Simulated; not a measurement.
Starting structure for the (100) surface of rock-salt TaC, N on half the C sites of the top plane, c(2x2) (bottom of the slab: a bare face, its two planes held).

```
CELL_PARAMETERS angstrom
      3.16473     3.16473     0.00000
     -3.16473     3.16473     0.00000
      0.00000     0.00000    27.50000
ATOMIC_POSITIONS crystal
  C  0.00000 0.00000 0.29684
  C  0.50000 0.50000 0.29684
  Ta 0.50000 0.00000 0.29684
  Ta 0.00000 0.50000 0.29684
  C  0.50000 0.00000 0.37821
  C  0.00000 0.50000 0.37821
  Ta 0.00000 0.00000 0.37821
  Ta 0.50000 0.50000 0.37821
  C  0.00000 0.00000 0.45959
  C  0.50000 0.50000 0.45959
  Ta 0.50000 0.00000 0.45959
  Ta 0.00000 0.50000 0.45959
  C  0.50000 0.00000 0.54096
  C  0.00000 0.50000 0.54096
  Ta 0.00000 0.00000 0.54096
  Ta 0.50000 0.50000 0.54096
  C  0.00000 0.00000 0.62233
  C  0.50000 0.50000 0.62233
  Ta 0.50000 0.00000 0.62233
  Ta 0.00000 0.50000 0.62233
  N  0.50000 0.00000 0.70316
  C  0.00000 0.50000 0.70316
  Ta 0.00000 0.00000 0.70316
  Ta 0.50000 0.50000 0.70316
```

Computed with PBE (plane waves to 420 eV, PAW).

Set-up: 24 atoms, 11.2 Å thick at the start; mesh 9x9x1; 0.1 eV smearing; dipole correction on; 8 atoms held, the rest relaxed; start symmetry kept, larger cells not searched; no spin, no spin-orbit, no U. Held atoms (counted from 1): 1, 2, 3, 4, 5, 6, 7, 8.

Task: Which atoms move most when this structure relaxes, how far, and what energy is gained?

Result: the energy falls by 0.72 eV. It is one candidate, not shown to be the stable structure of the face. Moves over a fifth of the largest (Å, atoms counted from 1):

```
atom    Δx    Δy     Δz
----  ----  ----  -----
Ta23  0.00  0.00  -0.16
Ta24  0.00  0.00  -0.16
C22   0.00  0.00   0.14
Ta19  0.00  0.00  -0.08
Ta20  0.00  0.00  -0.06
C13   0.00  0.00  -0.05
C14   0.00  0.00  -0.04
```

Path of the relaxation:

```
step  E − E_final (eV)  largest force component (eV/Å)
----  ----------------  ------------------------------
1                0.721                           2.781
2                0.162                           1.536
3                0.010                           0.295
4                0.001                           0.094
5                0.000                           0.017
6                0.000                           0.017
```
